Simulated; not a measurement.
Data:

End structure of the (0001) surface of WC-type MoN in its 1x1 cell (cut with top plane Mo, bottom plane N), outermost plane spacing 1.43 Å in the ideal cut:

```xyz
12
Lattice="2.8716 0.0000 0.0000 -1.4358 2.4869 0.0000 0.0000 0.0000 32.0000" Properties=species:S:1:pos:R:3 pbc="T T T"
N      0.0000     1.6579     8.4170
Mo     0.0000     0.0000     9.5321
N      0.0000     1.6579    11.0455
Mo     0.0000     0.0000    12.4184
N      0.0000     1.6579    13.8138
Mo     0.0000     0.0000    15.2694
N      0.0000     1.6579    16.6878
Mo     0.0000     0.0000    18.1198
N      0.0000     1.6579    19.5669
Mo     0.0000     0.0000    20.9701
N      0.0000     1.6579    22.4057
Mo     0.0000     0.0000    23.7537
```

Set-up: 12 atoms, Mo6N6, 15.7 Å thick at the start; mesh 15x15x1; 0.1 eV smearing; dipole correction on; all atoms relaxed; held to the start's symmetry, so lower structures may exist; no spin, no spin-orbit, no U.

Task: Estimate the surface energy (mean of two unlike faces) that PBE returns for this input.

Result: 2.17 J/m²

Task: What is the computed work function of the top face (PBE)?

Result: 4.83 eV
